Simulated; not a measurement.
A working input for SrZn2As2 (P-3m1, 5 atoms in the cell) (DFT, r2SCAN, plane waves, default PAW files made with PBE):

Input:
```yaml
# Sr(ZnAs)2
crystal:
  lattice:
    - [4.197725, 0.000000, 0.000000]
    - [-2.098863, 3.635336, 0.000000]
    - [0.000000, 0.000000, 7.262166]
  atoms:
    - { symbol: Sr, position: [0.000000, 0.000000, 0.000000] }
    - { symbol: Zn, position: [0.333333, 0.666667, 0.630000] }
    - { symbol: Zn, position: [0.666667, 0.333333, 0.370000] }
    - { symbol: As, position: [0.333333, 0.666667, 0.260000] }
    - { symbol: As, position: [0.666667, 0.333333, 0.740000] }
kpoints:
  mp_grid: { grid: [8, 8, 4] }
hamiltonian:
  xc: r2scan
  pseudopotentials: { kind: paw }
scf:
  occupations: { method: cold, width: 0.02 Ry }
output:
  forces: true
  eigenvalues: true
  stress: true
```

The run converged in 10 iterations: free energy E − TS (on the zero of these files) -19939.6244 eV; top of the valence band (on the code's own zero) 9.15 eV; gap on the k-point mesh 0.93 eV; pressure 0.09 GPa; largest force (vector length) 0.796 eV/Å. Each of these slips is then made, one at a time:

(1)
```diff
+  max_iter: 2
```

(2)
```diff
-    - [0.000000, 0.000000, 7.262166]
+    - [2.098862, 3.635336, 0.000000]
```

Question: Predict the outcome of each change.

Answer: 
(1) An iteration limit that is too low. The run ended unconverged after 2 iterations.
```
did not converge after 2 iterations: onsite_residual = 1.73e-2 (threshold 1.00e-7), under the density mixer `msr1`, which `scf.mixing.algorithm: auto` chose by the deck's other keys (type `scf.mixing.algorithm: msr1` to keep it); raise `scf.max_iter`, which need not help a stalled SCF, or adjust the mixing (`scf.mixing`) or, under a smearing, its w [...]
```

(2) Linearly dependent lattice vectors. The program stopped before any SCF iteration, with the message: Error: invalid value for `crystal.lattice`: the lattice is degenerate (Ω = 0 Å³): its volume is under 1e-10 Å³.

The starting cell was generated: these elements placed on a structure prototype, without a prior relaxation; it need not be a known phase or ordering of this composition. The program's pressure includes its estimate of the finite-basis (Pulay) stress.

Left out of this page: 3 runs of the series outside the window shown, repeating another row's setting, or not comparable; 1 run of the series stopped by limits of time or memory.
